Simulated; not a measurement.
Starting structure for H2S on the (0001) surface of corundum (every outer O closed by H; a constructed slab, bottom: 3 O), one in a cell of 20 Å², started at the site 'top H'.

Host crystal: corundum, with a band gap (PBE, scalar-relativistic without spin-orbit coupling).

```xyz
27
Lattice="4.8088 0.0000 0.0000 -2.4044 4.1645 0.0000 0.0000 0.0000 27.5000" Properties=species:S:1:pos:R:3 pbc="T T T"
O      1.4084     2.8738    10.4589
O     -0.8867     4.1310    10.5192
O     -0.7998     1.4771    10.4779
Al    -0.1076     0.0228    11.3873
Al    -0.0783     2.8112    11.7106
O      0.6542     1.3127    12.6502
O     -1.7377     2.9118    12.6473
O      3.2413     0.0344    12.6452
Al     2.3209     1.4246    13.4801
Al    -0.0795     0.0321    14.0171
O      3.8115     1.4224    14.8508
O      1.5828     2.6974    14.8441
O      1.5818     0.1334    14.8541
Al    -0.0796     2.8103    15.7864
Al     2.3218     1.3899    16.1102
O      0.6101     4.1287    17.0397
O      0.7159     1.5192    17.0188
O     -1.6269     2.7707    16.9773
H      1.9216     2.0383    10.4307
H      1.5573    -0.3671     9.6147
H      4.5053     1.6129     9.6573
H      1.5903     4.1553    17.0672
H      0.8462     2.0181    17.8387
H     -1.3187     2.6394    17.8822
S     -1.3187     2.6394    19.7622
H     -0.3887     3.6094    19.8622
H     -0.3887     1.6694    19.8622
```

These are PBE with D3(BJ) dispersion (plane waves to 420 eV, PAW) values and carry that method's errors.

Slab: 27 atoms, 8.3 Å thick at the start with caps and adatoms under the adsorbate (thin: gaps and levels are the slab's own); k 5x5x1, smearing 0.01 eV, dipole-corrected; 11 atoms held, the rest relaxed; no symmetry held; no spin, no spin-orbit, no U. Held atoms (counted from 1): 1, 2, 3, 4, 5, 6, 7, 8, 19, 20, 21.

Problem. Which atoms move most when this structure relaxes, how far, and what energy is gained?

Solution. the energy falls by 0.51 eV. At the end no host atom lies within bonding distance. In D3-corrected PBE it is, or lies within 0.03 eV of, the lowest of the starts that converged. Moves over a fifth of the largest (Å, atoms counted from 1):

| atom | Δx | Δy | Δz |
|---|---|---|---|
| H27 | 0.95 | 1.26 | 0.50 |
| H26 | 0.51 | 0.40 | -1.10 |
| S25 | 0.80 | 0.96 | 0.16 |

Path of the relaxation:

```csv
step,E − E_final (eV),largest force component (eV/Å)
1,0.506,1.522
3,0.227,1.044
5,0.147,0.386
7,0.094,0.288
10,0.027,0.211
12,0.007,0.263
14,0.000,0.027
16,0.000,0.015
```
